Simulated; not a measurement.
**InSe, pressure series**

Take InSe in the beta-GaS type structure (space group P6_3/mmc, No. 194; a = 4.016 Å, c = 16.926 Å; layered, stacked along the Cartesian z axis) as the base.

Cell and atoms are relaxed at each pressure.

Level of theory: r2SCAN+rVV10 (PAW, no spin-orbit coupling), earlier PAW set.

Notes on the quantities. enthalpy: H = E + PV relative to the base's energy.

| case | enthalpy | shortest interatomic distance | band gap | width of the top valence band |
|---|---|---|---|---|
| base | – | 2.643 Å | 0.85 eV | 1.76 eV |
| pressure −1 GPa | -0.19 eV/atom | 2.656 Å | [?] | 1.63 eV |
| pressure 0.9 GPa | +0.16 eV/atom | 2.633 Å | 0.87 eV | 1.82 eV |
| pressure 2.1 GPa | +0.37 eV/atom | 2.621 Å | 0.94 eV | 1.89 eV |
| pressure 4.5 GPa | +0.78 eV/atom | 2.599 Å | 1.12 eV | 1.98 eV |
| pressure 22.5 GPa | +3.43 eV/atom | [?] | 0.22 eV | 2.37 eV |
| pressure 30 GPa | +4.41 eV/atom | [?] | zero | – |

**Question.** Some entries are withheld; estimate them.

**Answer.** 
- pressure −1 GPa, band gap: 0.96 eV
- pressure 22.5 GPa, shortest interatomic distance: 2.504 Å
- pressure 30 GPa, shortest interatomic distance: 2.481 Å

A case with no gap was solved on a k-mesh chosen for an insulator, which is coarse for it. Load acts through the strain it causes; cell and atoms are relaxed under it. Stability against distortions was not tested. Competing high-pressure phases were not computed. The final runs are not spin-polarised. A zero or small gap of InSe under pressure 22.5 GPa and InSe under pressure 30 GPa can be the functional's error rather than a property of the material.
